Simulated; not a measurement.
System: cubic perovskite BaZrO₃. Method: r²SCAN+rVV10 (PAW).

Numerical settings: plane-wave cutoff 560 eV, 8×8×8 k mesh, Fermi–Dirac smearing 0.01 eV, scalar-relativistic PAW data made under PBE.

Cell (relaxed at this level):

```
BaZrO3
1.0
    4.19340     0.00000     0.00000
    0.00000     4.19340     0.00000
    0.00000     0.00000     4.19340
Ba Zr O
1 1 3
Direct
  0.00000   0.00000   0.00000
  0.50000   0.50000   0.50000
  0.50000   0.00000   0.50000
  0.00000   0.50000   0.50000
  0.50000   0.50000   0.00000
```

Task: Estimate the bulk modulus B0, band gap, smallest direct gap on the k points sampled and pressure derivative B′ of the bulk modulus that the calculation returns.

Result: 
* **bulk modulus B0**: 167 GPa
* **band gap**: 3.74 eV
* **smallest direct gap on the k points sampled**: 3.95 eV
* **pressure derivative B′ of the bulk modulus**: 4.3

Measured, for comparison: band gap 5.3 eV (temperature not stated, not corrected to a static lattice, first of three measured values (5.3, 4.86, 4.8); as tabulated in Lindman et al. (2015), arXiv:1503.06612); bulk modulus 189 GPa (temperature not stated, not corrected to a static lattice; as tabulated in Sepliarsky et al. (2023), arXiv:2212.03924). Computed (rounded) less measured: bulk modulus -12 %.

Spin–orbit coupling is not included.

Cost on a shared machine: about 2.7 core-minutes (a rough figure).
